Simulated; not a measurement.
```yaml
crystal:
  lattice:
    - [-6.13082, 6.13843, 6.13082]
    - [6.13671, -6.13843, 6.13671]
    - [6.13082, 6.13843, -6.13082]
  atoms:
    - { symbol: Cd, position: [0.00250, 0.25500, 0.75244] }
    - { symbol: Cd, position: [0.99702, 0.50000, 0.50251] }
    - { symbol: Cd, position: [0.99320, 0.74539, 0.24320] }
    - { symbol: Cd, position: [0.25242, 0.00491, 0.75240] }
    - { symbol: Cd, position: [0.99749, 0.99509, 0.99751] }
    - { symbol: Cd, position: [0.25777, 0.25569, 0.50777] }
    - { symbol: Cd, position: [0.25251, 0.50000, 0.24702] }
    - { symbol: Cd, position: [0.50208, 0.74431, 0.75208] }
    - { symbol: Cd, position: [0.24750, 0.74500, 0.99744] }
    - { symbol: Cd, position: [0.50240, 0.00491, 0.50242] }
    - { symbol: Cd, position: [0.50244, 0.25500, 0.25250] }
    - { symbol: Zn, position: [0.74867, 0.50000, 0.75321] }
    - { symbol: Zn, position: [0.50321, 0.50000, 0.99867] }
    - { symbol: Cd, position: [0.74744, 0.74500, 0.49750] }
    - { symbol: Cd, position: [0.74751, 0.99509, 0.24749] }
    - { symbol: Cd, position: [0.74781, 0.25461, 0.99781] }
    - { symbol: Se, position: [0.26664, 0.50000, 0.99878] }
    - { symbol: Se, position: [0.25206, 0.75185, 0.75012] }
    - { symbol: Se, position: [0.24587, 0.99676, 0.49587] }
    - { symbol: Se, position: [0.50050, 0.26503, 0.00223] }
    - { symbol: Se, position: [0.24826, 0.24815, 0.25020] }
    - { symbol: Se, position: [0.51497, 0.50000, 0.76497] }
    - { symbol: Se, position: [0.50012, 0.75185, 0.50206] }
    - { symbol: Se, position: [0.74911, 0.00324, 0.99911] }
    - { symbol: Se, position: [0.49752, 0.00000, 0.24752] }
    - { symbol: Se, position: [0.75223, 0.26503, 0.75050] }
    - { symbol: Se, position: [0.74878, 0.50000, 0.51664] }
    - { symbol: Se, position: [0.98720, 0.73497, 0.98547] }
    - { symbol: Se, position: [0.73547, 0.73497, 0.23720] }
    - { symbol: Se, position: [0.99752, 0.00000, 0.74752] }
    - { symbol: Se, position: [0.00020, 0.24815, 0.49826] }
    - { symbol: Se, position: [0.00155, 0.50000, 0.25155] }
```

The mixing enthalpy is taken against the end members in the zinc blende type (which need not be the stable form of CdSe), relaxed in the same cell and mesh.

Method: PBE (plane waves to 420 eV, PAW). Spin–orbit coupling is left out; PBE gaps are too small against experiment. Its k-point mesh 3×3×3, Fermi–Dirac width 0.01 eV.

Q: Give the composition and order of this alloy cell, and its volume, bond lengths, mixing enthalpy and gap.

A: A 32-atom cell of (Zn,Cd)Se started in the zinc blende structure, site fractions Zn 0.125, Cd 0.875, short-range order -0.05 in the first shell of the mixed sites (0 is random, a negative value favours unlike neighbours), space group Fmm2 at the end, an ordered arrangement that its symmetry holds.
The volume per atom comes out as 28.87 Å³. The Cd–Se bonds is 2.679 Å on average, from 2.668 to 2.692 (56). The Se–Zn bonds is 2.511 Å on average, from 2.501 to 2.527 (8) and the mixing enthalpy per site of the mixed sublattice is 9 meV. The departure of the mean lattice parameter from Vegard's line is under 0.15 %, inside the noise of the relaxations and the PBE gap over the mesh and listed points off it is 0.54 eV.
